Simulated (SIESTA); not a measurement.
Input and output of a self-consistent single point for WSi₂ (I4mm, 3 atoms in the cell) (SIESTA).

Method of the run: GGA PBE, numerical atomic orbitals DZP, PseudoDojo PBE standard norm-conserving potentials (rewritten from UPF to PSML) (SIESTA).

The change in words: lattice scaled by 0.98; kgrid.MonkhorstPack: 7 7 7 → 12 12 12. Reference geometry:
```yaml
crystal:
  lattice:
    - [-1.60018, 1.60018, 3.90326]
    - [1.60018, -1.60018, 3.90326]
    - [1.60018, 1.60018, -3.90326]
  atoms:
    - { symbol: Si, position: [0.67141, 0.67141, 0.00000] }
    - { symbol: Si, position: [0.33500, 0.33500, 0.00000] }
    - { symbol: W, position: [0.00000, 0.00000, 0.00000] }
```

Reference input (self-consistent single point, DFT, GGA PBE, numerical atomic orbitals DZP, PseudoDojo PBE standard norm-conserving potentials (rewritten from UPF to PSML)): XC.functional = GGA; XC.authors = PBE; potentials = PseudoDojo PBE standard; PAO.BasisSize = DZP; PAO.EnergyShift = 0.01 Ry; MeshCutoff = 300 Ry; kgrid.MonkhorstPack = 7 7 7; OccupationFunction = MP; OccupationMPOrder = 0; ElectronicTemperature = 100 meV; MaxSCFIterations = 150; SCF.Mixer.Method = Pulay. This run's input differs from it in these lines:

```diff
@@ -10,7 +10,7 @@
 %endblock ChemicalSpeciesLabel
-LatticeConstant              4.511827 Ang
+LatticeConstant              4.421590 Ang
 %block LatticeVectors
-    -0.354664529    0.354664529    0.865116282
-     0.354664529   -0.354664529    0.865116282
-     0.354664529    0.354664529   -0.865116282
+    -0.354664499    0.354664499    0.865116395
+     0.354664499   -0.354664499    0.865116395
+     0.354664499    0.354664499   -0.865116395
 %endblock LatticeVectors
@@ -18,4 +18,4 @@
 %block AtomicCoordinatesAndAtomicSpecies
-     0.000000000   -0.000000000    5.241329847  1
-     0.000000000   -0.000000000    2.615180850  1
+     0.000000000   -0.000000000    5.136503384  1
+    -0.000000000    0.000000000    2.562877300  1
      0.000000000    0.000000000    0.000000000  2
@@ -29,5 +29,5 @@
 %block kgrid.MonkhorstPack
-    7   0   0  0.0
-    0   7   0  0.0
-    0   0   7  0.0
+   12   0   0  0.0
+    0  12   0  0.0
+    0   0  12  0.0
 %endblock kgrid.MonkhorstPack
```

Output, abridged:

```
        iscf     Eharris(eV)        E_KS(eV)     FreeEng(eV)     dDmax    Ef(eV) dHmax(eV)
   scf:    1    -2265.136111    -2291.074854    -2291.077009  1.725431 -3.209691  9.914155
   scf:    2    -2295.152702    -2293.862294    -2293.863230  0.138561 -3.758079  2.210676
   scf:    3    -2293.991821    -2293.948658    -2293.949657  0.035131 -3.878432  0.621241
   scf:    4    -2293.978516    -2293.965714    -2293.966712  0.060346 -3.927194  0.209335
   scf:    5    -2293.966031    -2293.966444    -2293.967475  0.021521 -3.961209  0.138194
   scf:    6    -2293.967054    -2293.967054    -2293.968071  0.002713 -3.949156  0.025524
   scf:    7    -2293.967080    -2293.967069    -2293.968087  0.000293 -3.950423  0.012161
   scf:    8    -2293.967075    -2293.967073    -2293.968091  0.000264 -3.951478  0.002534
   scf:    9    -2293.967073    -2293.967073    -2293.968091  0.000068 -3.951643  0.000108
SCF Convergence by DM+H criterion
max |DM_out - DM_in|         :     0.0000678858
max |H_out - H_in|      (eV) :     0.0001080751
SCF cycle converged after 9 iterations

Using DM_out to compute the final energy and forces

siesta: E_KS(eV) =            -2293.9671

siesta: E_KS - E_eggbox =     -2293.9671

siesta: Atomic forces (eV/Ang):
     1    0.000934    0.000934   -0.499004
     2    0.000027    0.000027   -0.000920
     3    0.000076    0.000076    0.502111
   Tot    0.001036    0.001036    0.002188
   Max    0.502111
   Res    0.235967    sqrt( Sum f_i^2 / 3N )
   Max    0.502111    constrained

Stress tensor Voigt[x,y,z,yz,xz,xy] (kbar):     -235.15     -235.15     -274.53        0.17        0.17        0.12
(Free)E + p*V (eV/cell)    -2288.1373
Target enthalpy (eV/cell)    -2293.9681

   [... lines left out ...]
siesta: FreeEng =     -2293.968091
   [... lines left out ...]
siesta:    -0.146766    0.000073    0.000108
siesta:     0.000073   -0.146766    0.000108
siesta:     0.000108    0.000108   -0.171350

siesta: Cell volume =         37.627501 Ang**3

siesta: Pressure (static):
siesta:                Solid            Molecule  Units
siesta:           0.00168774          0.00193581  Ry/Bohr**3
siesta:           0.15496105          0.17773788  eV/Ang**3
siesta:         248.27496773        284.76747060  kBar
```

The run converged in 9 iterations. Against the reference run the free energy goes up by 77.8 meV/atom, the pressure goes from 7.90 to 24.83 GPa and the largest force goes from 0.600 to 0.502 eV/Å.

The starting cell has typed, rounded lattice constants, without a prior relaxation at this level. Its lattice was rescaled by up to half a per cent. One atom was moved a little off its site on purpose. For this run, on top of that: lattice scaled by 0.98. Spin polarisation is off. Values carry the incompleteness of an atom-centred basis. With a pressure of about 25 GPa the cell is away from its equilibrium volume at this level.

Cost on one core of a shared machine: roughly 90 s.
